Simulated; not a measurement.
Worked example: self-consistent single point of Ti₄AlN₃ (P6_3/mmc, 16 atoms in the cell) in the unnamed code.

Computed with PBEsol, default PAW files made with PBE (plane waves; the unnamed code).

```
CELL_PARAMETERS angstrom
      2.99100     0.00000     0.00000
     -1.49550     2.59028     0.00000
      0.00000     0.00000    23.39600
ATOMIC_POSITIONS crystal
  Al 0.33333 0.66667 0.25000
  Al 0.66667 0.33333 0.75000
  N  0.00000 0.00000 0.00000
  N  0.00000 0.00000 0.50000
  Ti 0.00000 0.00000 0.15470
  Ti 0.00000 0.00000 0.65470
  Ti 0.00000 0.00000 0.34530
  Ti 0.00000 0.00000 0.84530
  Ti 0.33333 0.66667 0.05420
  Ti 0.66667 0.33333 0.55420
  Ti 0.33333 0.66667 0.44580
  Ti 0.66667 0.33333 0.94580
  N  0.66667 0.33333 0.10496
  N  0.33333 0.66667 0.60496
  N  0.66667 0.33333 0.39504
  N  0.33333 0.66667 0.89504
```

Reference input (self-consistent single point, DFT, PBEsol, plane waves, default PAW files made with PBE): basis.ecutwfc = 420 eV; kpoints.mp_grid.grid = 9 9 1; hamiltonian.xc = pbesol; hamiltonian.pseudopotentials = {kind: paw} (the program's default PAW files); scf.occupations.method = gaussian; scf.occupations.width = 0.136 eV. This run's input differs from it in these lines:

Unnamed-code input:
```diff
@@ -31,3 +31,3 @@
 scf:
-  occupations: { method: gaussian, width: 0.136 }
+  occupations: { method: gaussian, width: 0.002 }
 output:
```

Output, abridged:

```
SCF iter   1: F=—  HF=-23137.158054 eV  |F-HF|=—  |Δ(HF+E_count)|=         —  Δρ=1.09e-2  dr2=2.42e-1  ethr=1.77e-3  ⟨swp⟩=5.5  Hψ=3684  notcnv=0  defer=14
all-band conjugate gradients solve this SCF's bands
preconditioner: auto → Resta (q_TF=auto, 2.588 Å⁻¹)
SCF iter   2: F=—  HF=-23137.109590 eV  |F-HF|=—  |Δ(HF+E_count)|=   4.85e-2  Δρ=3.43e-3  dr2=2.65e-2  ethr=1.83e-4  ⟨swp⟩=2.0  Hψ=1561  notcnv=0  defer=114
   [... lines left out ...]
SCF iter   6: F=—  HF=-23137.104333 eV  |F-HF|=—  |Δ(HF+E_count)|=   4.08e-9  Δρ=1.45e-5  dr2=7.07e-7  ethr=5.33e-9  ⟨swp⟩=2.0  Hψ=1010  notcnv=0  defer=114
SCF iter   7: F=-23137.104333 eV  HF=-23137.104333 eV  |F-HF|=1.07e-8  |Δ(HF+E_count)|=   7.73e-8  Δρ=3.11e-6  dr2=2.18e-8  ethr=7.58e-11  ⟨swp⟩=11.2  Hψ=3857  notcnv=0
the last iteration of the SCF fills more bands at one k-point than at another …
SCF 1 converged in 7 iterations: F = -23137.104333 eV  dr2 = 2.18e-8
Free energy (F): -23137.104333 eV
Internal energy: -23137.104333 eV  (E = F + TS)
E sigma→0 (E₀):  -23137.104333 eV
Fermi energy:    14.544063 eV
--- Forces (eV/Å), atoms counted from 1 ---
  atom   1  Al     0.00000000    -0.00000000     0.00000000
  atom   2  Al    -0.00000000     0.00000000     0.00000000
  atom   3  N     -0.00000000     0.00000000     0.00000000
  atom   4  N      0.00000000     0.00000000     0.00000000
  atom   5  Ti     0.00000000     0.00000000    -0.49693270
  atom   6  Ti    -0.00000000    -0.00000000    -0.49693270
  atom   7  Ti    -0.00000000     0.00000000     0.49693270
  atom   8  Ti    -0.00000000    -0.00000000     0.49693270
  atom   9  Ti     0.00000000    -0.00000000    -0.23568892
   [... lines left out ...]
  atom  16  N     -0.00000000     0.00000000    -0.34171122
--- Stress (GPa, compression-positive) ---
       -6.039719       0.000000       0.000000
        0.000000      -6.039719       0.000000
        0.000000       0.000000      -5.728752
  P = ⅓ Tr σ = -5.9361 GPa (-59.361 kbar)
  The stress holds the Pulay correction. Without it, at fixed plane waves, as pw.x and ABINIT print it: P = -6.2593 GPa
```

The run converged in 7 iterations. Against the reference run the free energy goes up by 1.3 meV/atom, the pressure moves little (-5.91 to -5.94 GPa) and the largest force goes from 0.516 to 0.497 eV/Å. The bands cross the Fermi level, as in a metal, and a width of 0.002 eV is too narrow for the 9 × 9 × 1 mesh: nearly every level is either full or empty. The shifts in force and pressure therefore depend on this mesh, and the narrower width does not make the result more accurate.

The starting cell comes from a database of published, mostly measured structures (it also holds non-ambient and calculated ones), without a prior relaxation at this level. Spin polarisation is off, so a magnetic state, if there is one, cannot be reached. With a pressure of about -6 GPa the cell is away from its equilibrium volume at this level. The unnamed code's pressure includes its estimate of the finite-basis (Pulay) stress.
